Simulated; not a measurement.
Cl on the 1x1 (0001) surface of W2C (cut with top plane 3 W), one in a 1x1 cell, energies for each (23.8 Å²). Energies are against ½ Cl2(g), without zero-point or thermal terms; each row is named by its start.

Host crystal: W2C, a metal or without a clear band gap (PBE).

Level of theory: PBE (plane waves to 420 eV, PAW).

Set-up: 18 atoms, 7.0 Å thick at the start under the adsorbate (thin: gaps and levels are the slab's own); mesh 6x6x1; 0.1 eV smearing; dipole correction on; 8 atoms held, the rest relaxed; each run with such symmetry as its start has; no spin, no spin-orbit, no U, no dispersion correction.

A negative adsorption energy means that the adsorbate is more stable on the surface than in its reference. Starts that drift may end in the same place. Heights count from the host atoms within 0.3 Å of the top one.

| starting site | E_ads (eV) | height (Å) | nearest host atom (Å) | bonded to | Δ work function (eV) | lateral drift (Å) |
|---|---|---|---|---|---|---|
| top W | -3.03 | 1.91 | W 2.52 | 3 W | -0.65 | 1.6 |
| over C at depth 1.1 Å | -2.60 | 1.91 | W 2.59 | 3 W | -0.52 | 0.0 |
| hollow W-W-W over W at depth 2.3 Å | -2.65 | 1.93 | W 2.58 | 3 W | -0.54 | 0.1 |
| hollow W-W-W over C at depth 3.5 Å | -3.03 | 1.91 | W 2.52 | 3 W | -0.65 | 0.0 |
| bridge W-W (span 2.9 Å) | -3.03 | 1.91 | W 2.52 | 3 W | -0.65 | 0.8 |
